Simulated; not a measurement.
Band offset of AlAs/ZnS (110) on ZnS by the potential line-up, from a (110) superlattice of 7 layers of AlAs and 7 of ZnS (both in the zinc blende type), in-plane lattice that of ZnS; the cell holds Al7As7Zn7S7. The bulk edges of AlAs are those of AlAs strained to ZnS in the plane and relaxed along the normal, not of free AlAs. Offsets are the edge of ZnS less that of AlAs.

Values marked by level come from PBE (plane waves to 420 eV, PAW); HSE06 (plane waves to 420 eV, PAW). Geometries and values that name no level are of the first. Spin–orbit coupling is left out; PBE gaps are too small against experiment. Its k-point mesh 6×5×1, Fermi–Dirac width 0.01 eV. HSE06 ran on meshes of its own (5×4×5); its edges and gaps are taken over the mesh and over extra points off it, mostly where PBE has its edges.

```tsv
quantity (eV)	AlAs	ZnS
valence edge over the bulk's mean potential (HSE06)	1.352	1.463
conduction edge over the same (HSE06)	2.518	4.689
```

In the superlattice the mean electrostatic potential energy in ZnS lies -1.771 eV against that in AlAs (PBE).

Work out the offsets and the type of alignment.

Valence: 1.463 − (1.352) + (-1.771) = -1.66 eV. Conduction: 4.689 − (2.518) + (-1.771) = +0.40 eV. The junction is type I (straddling).
